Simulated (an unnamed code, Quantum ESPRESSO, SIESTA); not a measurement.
**One structure in several programs: CsCaH₃ (Pm-3m, 5 atoms in the cell)**

Self-consistent single point.

```yaml
crystal:
  lattice:
    - [4.62119, 0.00000, 0.00000]
    - [0.00000, 4.62119, 0.00000]
    - [0.00000, 0.00000, 4.62119]
  atoms:
    - { symbol: Cs, position: [0.00000, 0.00000, 0.00000] }
    - { symbol: Ca, position: [0.50000, 0.50000, 0.50000] }
    - { symbol: H, position: [0.50000, 0.00000, 0.50000] }
    - { symbol: H, position: [0.00000, 0.50000, 0.50000] }
    - { symbol: H, position: [0.50000, 0.50000, 0.00000] }
```

Shared settings, as the unnamed code writes them: kpoints.mp_grid.grid = 6 6 6; magnetization.spin_orbit = true; scf.occupations.method = fermi_dirac; scf.occupations.width = 0.0007 Ry. Potentials and cutoffs stand in the table.

| code | model | pressure (GPa) | gap on the mesh (eV) | cutoff |
|---|---|---|---|---|
| unnamed code | PBEsol with spin-orbit coupling, default PAW files made with PBE | -1.26 | 2.904 | 30.9 Ry |
| SIESTA | GGA PBEsol with spin-orbit coupling, numerical atomic orbitals DZP, PseudoDojo PBEsol fully relativistic norm-conserving potentials (rewritten from UPF to PSML) | – | 4.389 | grid 400 Ry |
| Quantum ESPRESSO | PBEsol, spin-orbit coupling, PseudoDojo fully relativistic norm-conserving (PBESOL) pseudopotentials | -1.24 | 2.905 | 75 Ry |

A dash marks a value that a program does not give, or that is left out as unsure.

Gaps are read on the mesh.

The spread over the programs that give each value: pressure within 0.02 GPa; gap on the mesh within 1.485 eV.

SIESTA uses small atom-centred bases, whose incompleteness enters pressures, forces and empty levels differently from a plane-wave cutoff. The unnamed code's pressure is given at a fixed set of plane waves, as the other plane-wave codes print theirs; with its correction for the finite basis it is -1.22 GPa. In the gap, SIESTA (by 1.484) lies more than 0.12 eV from the median of the plane-wave programs.

The starting cell comes from a database of computed structures (which also holds hypothetical and non-ambient phases and stackings), without a prior relaxation at this level.

Left out of this page: ABINIT (with a known weakness of the program).

Keys are those of the unnamed code.
